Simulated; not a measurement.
Consider this model of liquid or glassy (it is in mid-quench) Si24O47Cl2. The frame is taken from the quench, at a set temperature of 2537 K (mean kinetic temperature of the ramp that ends there 2956 K), run with the CHGNet potential and a short-range wall. Anions were pushed apart under 1.9 Å during the dynamics, to hinder bonds among them. The volume is set by the preparation, not predicted. It is a model cell: composition and starting density were chosen by hand, and all elements were melted together. The stretch lasted under a few ps.

```
CELL_PARAMETERS angstrom
     10.40744     0.00000     0.00000
      0.00000    10.40744     0.00000
      0.00000     0.00000    10.40744
ATOMIC_POSITIONS crystal
  Si 0.34189 0.78241 0.24134
  Si 0.06805 0.64171 0.79653
  Si 0.48994 0.89857 0.45735
  Si 0.86315 0.24916 0.39368
  Si 0.57376 0.32545 0.34361
  Si 0.17936 0.03867 0.18424
  Si 0.66278 0.10132 0.27829
  Si 0.32410 0.05239 0.61112
  Si 0.80699 0.51115 0.69487
  Si 0.07546 0.92566 0.67684
  Si 0.74522 0.53473 0.40191
  Si 0.26874 0.42467 0.78601
  Si 0.29654 0.32137 0.53434
  Si 0.22811 0.26010 0.01865
  Si 0.63305 0.99538 0.68743
  Si 0.14527 0.28011 0.30682
  Si 0.78920 0.31406 0.87619
  Si 0.86162 0.01111 0.48744
  Si 0.75352 0.71774 0.19281
  Si 0.86655 0.55384 0.95842
  Si 0.87548 0.99880 0.13772
  Si 0.49983 0.68315 0.07629
  Si 0.83884 0.03167 0.85257
  Si 0.51938 0.39682 0.95890
  O  0.23536 0.42880 0.63033
  O  0.22898 0.97278 0.69438
  O  0.48496 0.79199 0.34006
  O  0.95510 0.99570 0.74828
  O  0.54515 0.03994 0.39340
  O  0.78043 0.59816 0.08992
  O  0.78696 0.66622 0.32810
  O  0.54437 0.54495 0.02601
  O  0.04401 0.78695 0.73992
  O  0.22958 0.09984 0.04112
  O  0.43246 0.46714 0.83944
  O  0.02235 0.95334 0.53154
  O  0.01794 0.60718 0.95690
  O  0.60891 0.75677 0.17329
  O  0.21613 0.11438 0.30871
  O  0.36521 0.65770 0.16268
  O  0.73980 0.58544 0.82035
  O  0.85674 0.83638 0.17896
  O  0.74985 0.99203 0.59237
  O  0.69969 0.22520 0.35598
  O  0.54722 0.23224 0.22536
  O  0.85389 0.42857 0.39450
  O  0.88387 0.17135 0.52082
  O  0.83226 0.17369 0.89001
  O  0.45852 0.31541 0.48951
  O  0.01935 0.02465 0.18891
  O  0.87926 0.40380 0.98526
  O  0.20718 0.37291 0.41938
  O  0.61156 0.47563 0.35630
  O  0.99084 0.24198 0.31773
  O  0.72926 0.08740 0.13387
  O  0.84885 0.35754 0.73181
  O  0.73449 0.57135 0.55938
  O  0.35813 0.96642 0.49163
  O  0.56321 0.87095 0.59059
  O  0.18782 0.35128 0.14421
  O  0.17505 0.33455 0.88557
  O  0.21408 0.57091 0.80935
  O  0.86370 0.97604 0.97963
  O  0.28126 0.91913 0.17358
  O  0.39504 0.31355 0.02626
  O  0.66124 0.34494 0.97235
  O  0.22982 0.18504 0.60029
  O  0.69734 0.98659 0.81880
  O  0.49160 0.08837 0.66783
  O  0.80461 0.99836 0.33367
  O  0.95938 0.54840 0.68234
  Cl 0.15911 0.72752 0.30889
  Cl 0.48770 0.76532 0.87631
```

Level of theory: PBE, scalar-relativistic without spin-orbit coupling (plane waves to 420 eV, PAW). Sampling: the zone centre alone; Fermi-Dirac width 0.1 eV; no spin polarisation.

Problem. What static pressure (without the ions' kinetic part) does the frame have on this sampling and cutoff?

Solution. -14.3 kbar

Problem. Which atoms bear the largest forces, and how large is the r.m.s. force component?

Solution. Si15 (9.63 eV/Å along [-0.80, -0.17, -0.58]), O44 (9.12 eV/Å along [0.74, 0.40, 0.54]), O63 (8.51 eV/Å along [0.35, -0.43, 0.83]), Si7 (6.70 eV/Å along [-0.72, -0.67, -0.19]), Si4 (6.55 eV/Å along [-0.21, 0.96, 0.19]), Si24 (6.46 eV/Å along [-0.88, 0.43, 0.20]), Si1 (5.96 eV/Å along [-0.46, 0.59, 0.66]), Si23 (5.88 eV/Å along [0.47, -0.16, -0.87]). The r.m.s. component is 2.34 eV/Å.
